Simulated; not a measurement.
```
CELL_PARAMETERS angstrom
      3.15936     0.00000     0.00000
     -1.57968     2.73608     0.00000
      0.00000     0.00000    24.49000
ATOMIC_POSITIONS crystal
  S  0.66667 0.33333 0.37102
  W  0.33333 0.66667 0.43539
  S  0.66667 0.33333 0.49968
  Ga 0.33333 0.66667 0.62642
  N  0.00000 0.00000 0.62731
```

Levels used, each named beside its values: PBE+D3(BJ) (plane waves to 420 eV, PAW); PBE+D3(BJ) with spin-orbit coupling (plane waves to 420 eV, PAW); HSE06 (plane waves to 420 eV, PAW). Geometries and values that name no level are of the first. Values not marked SOC have no spin–orbit coupling. Its k-point mesh 12×12×1, Fermi–Dirac width 0.01 eV. HSE06 ran on meshes of its own (9×9×1); its edges and gaps are taken over the mesh and over extra points off it, mostly where PBE has its edges. A dipole correction is on.

### Question
Name the layers and their stacking, and give its binding, gap and band alignment.

### Answer
GaN-ML (1×1) on WS2 (1×1), started at antiparallel, shifted by (2/3,1/3) (WS2 trigonal-prismatic (1H); facing atoms over hollows or bridges; GaN-ML a predicted or substrate-bound sheet, here free; layers strained to one cell).
| Property | Value |
|---|---|
| step of the vacuum level across the stack (top less bottom) | -0.16 eV |
| in-plane strain of GaN-ML against the same sheet relaxed alone | -1.5 % |
| interaction energy of the frozen layers | -27.1 meV/Å² |
| interaction energy without the D3 term at this geometry | +3.8 meV/Å² |
| PBE gap over the mesh and listed points off it | 1.71 eV, direct |
| valence and conduction edges under the vacuum level of the lower face | 5.49 and 3.78 eV |
| HSE06 gap at the same geometry | 2.29 eV |
| PBE+SOC gap at the same geometry | 1.56 eV |
| valence and conduction offsets, upper less lower, from the shift of the potential inside the sheets | +0.17 and +0.69 eV |
| pair of offsets from the separate layers' vacuum levels | +0.48 and +0.99 eV |
| alignment | type II (staggered) |
